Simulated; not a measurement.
## Hypothetical P6_3/mmc SnSe2, alloy series

Take SnSe2 in the 2H-MoS2 type structure (space group P6_3/mmc, No. 194; a hypothetical phase, not in the database extracts checked; layered, stacked along the Cartesian z axis) as the base.

```
CELL_PARAMETERS angstrom
      3.83345     0.00000     0.00000
     -1.91673     3.31987     0.00000
      0.00000     0.00000    11.50657
ATOMIC_POSITIONS crystal
  Sn 0.33333 0.66667 0.25000
  Sn 0.66667 0.33333 0.75000
  Se 0.33333 0.66667 0.59895
  Se 0.66667 0.33333 0.09895
  Se 0.66667 0.33333 0.40105
  Se 0.33333 0.66667 0.90105
```

The other end (x = 1) is PbSe$_{2}$ (space group P6_3/mmc, No. 194; a hypothetical phase, not in the database extracts checked): 26.20 Å³/atom, gap zero; this end may not be an ambient phase.

Pb replaces a fraction x of Sn; each row is one arrangement (x, atoms in the cell, starting space group or random), fully relaxed. The x = 0.25 cell rearranged strongly on relaxing and no longer has the 2H-MoS2 type structure, so its mixing energy includes this change of structure and isn't that of mixing on a fixed lattice.

Level of theory: PBE-D3(BJ) (plane waves to 420 eV, PAW, no spin-orbit coupling).

Notes on the quantities. mixing energy: to 0.01 eV only: unlike meshes or grids; against an end that may be hypothetical; deviation of the volume from the linear: Vegard-type) interpolation.

```json
[
 {"variant": "base", "mixing energy": "–", "shortest interatomic distance": "2.814 Å", "deviation of the volume from the linear": "–"},
 {"variant": "x(Pb) = 0.25, 12 atoms, Pmm2", "mixing energy": "[?]", "shortest interatomic distance": "2.487 Å", "deviation of the volume from the linear": "+9.5 %"},
 {"variant": "x(Pb) = 0.5, 12 atoms, P-3m1", "mixing energy": "0.00 eV/atom", "shortest interatomic distance": "2.836 Å", "deviation of the volume from the linear": "-0.2 %"},
 {"variant": "x(Pb) = 0.5, 6 atoms, P-6m2", "mixing energy": "+0.01 eV/atom", "shortest interatomic distance": "[?]", "deviation of the volume from the linear": "-0.2 %"}
]
```

Task: Complete the table.

Result: 
- x(Pb) = 0.25, 12 atoms, Pmm2, mixing energy: -0.07 eV/atom
- x(Pb) = 0.5, 6 atoms, P-6m2, shortest interatomic distance: 2.850 Å

Each cell is one ordered arrangement of few atoms, which overstates ordering effects compared with a random alloy. With Pb present, leaving out spin-orbit coupling can change the band edges. Stability against distortions was not tested. The final runs are not spin-polarised. A zero or small gap of Sn3PbSe8 can be the functional's error rather than a property of the material.

The program is a code for electronic structure.
